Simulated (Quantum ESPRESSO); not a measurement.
Input and output of a self-consistent single point for NiSi₂ (I4mm, 3 atoms in the cell) (Quantum ESPRESSO).

Computed with PBE, PSlibrary ultrasoft (PBE, semicore) pseudopotentials (plane waves; Quantum ESPRESSO).

The change in words: lattice scaled by 0.98; ecutwfc: 50 Ry → 38 Ry; ecutrho: 300 Ry → 228 Ry; pseudopotentials: {Si: Si.pbe-n-rrkjus_psl.1.0.0.UPF, Ni: Ni.pbe-n-rrkjus_psl.1.0.0.UPF} → {Si: Si.pbe-n-rrkjus_psl.1.0.0.UPF, Ni: Ni.pbe-spn-rrkjus_psl.1.0.0.UPF}. Reference geometry:
```yaml
crystal:
  lattice:
    - [1.90699, -1.90699, 2.69688]
    - [1.90699, 1.90699, 2.69688]
    - [-1.90699, -1.90699, 2.69688]
  atoms:
    - { symbol: Si, position: [0.50000, 0.75000, 0.25000] }
    - { symbol: Si, position: [0.50000, 0.25000, 0.75000] }
    - { symbol: Ni, position: [0.01854, 0.99073, 0.99073] }
```

Reference input (self-consistent single point, DFT, PBE, plane waves, PSlibrary ultrasoft (PBE) pseudopotentials): ecutwfc = 50 Ry; ecutrho = 300 Ry; occupations = smearing; smearing = gaussian; degauss = 0.0073499 Ry; potentials = {Si: Si.pbe-n-rrkjus_psl.1.0.0.UPF, Ni: Ni.pbe-n-rrkjus_psl.1.0.0.UPF}; K_POINTS = automatic 4 4 4 0 0 0; conv_thr = 1e-09 Ry; mixing_beta = 0.7. This run's input differs from it in these lines:

```diff
@@ -11,3 +11,3 @@
     ibrav = 7
-    celldm(1) = 7.2073612857
+    celldm(1) = 7.0632132583
     celldm(3) = 1.414213562373
@@ -15,4 +15,4 @@
     ntyp = 2
-    ecutwfc = 50
-    ecutrho = 300
+    ecutwfc = 38
+    ecutrho = 228
     occupations = 'smearing'
@@ -27,3 +27,3 @@
 Si    28.0850  Si.pbe-n-rrkjus_psl.1.0.0.UPF
-Ni    58.6934  Ni.pbe-n-rrkjus_psl.1.0.0.UPF
+Ni    58.6934  Ni.pbe-spn-rrkjus_psl.1.0.0.UPF
 ATOMIC_POSITIONS {alat}
```

Log, with long lists cut:

```
     Self-consistent Calculation

     iteration #  1     ecut=    38.00 Ry     beta= 0.70

---- Real-time Memory Report at c_bands before calling an iterative solver
            90 MiB given to the printing process from OS
            21 MiB allocation reported by mallinfo(arena+hblkhd)
------------------

     Threshold (ethr) on eigenvalues was too large:
     Diagonalizing with lowered threshold

---- Real-time Memory Report at c_bands before calling an iterative solver
            99 MiB given to the printing process from OS
            25 MiB allocation reported by mallinfo(arena+hblkhd)
------------------

   [... lines left out ...]
           104 MiB given to the printing process from OS
            30 MiB allocation reported by mallinfo(arena+hblkhd)
------------------

     total energy              =    -361.63324880 Ry
     estimated scf accuracy    <       0.07624227 Ry

     iteration #100     ecut=    38.00 Ry     beta= 0.70

---- Real-time Memory Report at c_bands before calling an iterative solver
           104 MiB given to the printing process from OS
            30 MiB allocation reported by mallinfo(arena+hblkhd)
------------------

     total energy              =    -361.66338573 Ry
     estimated scf accuracy    <       0.00176889 Ry
     End of self-consistent calculation

     convergence NOT achieved after 100 iterations: stopping

   JOB DONE.
```

The run ended unconverged after 100 iterations. 

The starting cell has typed, rounded lattice constants, without a prior relaxation at this level. Its lattice was rescaled by up to half a per cent. One atom was moved a little off its site on purpose. For this run, on top of that: lattice scaled by 0.98.

Cost on one core of a shared machine: roughly 70 s.
